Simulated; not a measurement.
Registries of TiSe2 on TaSe2 (TaSe2 trigonal-prismatic (1H); TiSe2 octahedral (1T); layers strained to one cell); energies are over the lowest registry tried, which need not be among these:

A. antiparallel, shifted by (2/3,1/3); facing Se of TiSe2 over the hollows of TaSe2, Ti over Se
B. parallel, no shift; facing Se atop Se
C. parallel, shifted by (1/3,2/3); facing Se of TiSe2 over the hollows of TaSe2, Ti over Ta

Calculation: PBE+D3(BJ) (plane waves to 420 eV, PAW). No spin–orbit coupling; the runs are not spin-polarised. A dipole correction is on.

### Question
Order them by energy over the lowest registry, lowest first.

### Answer
C (0.0 meV/Å²), A (3.6 meV/Å²), B (12.2 meV/Å²)
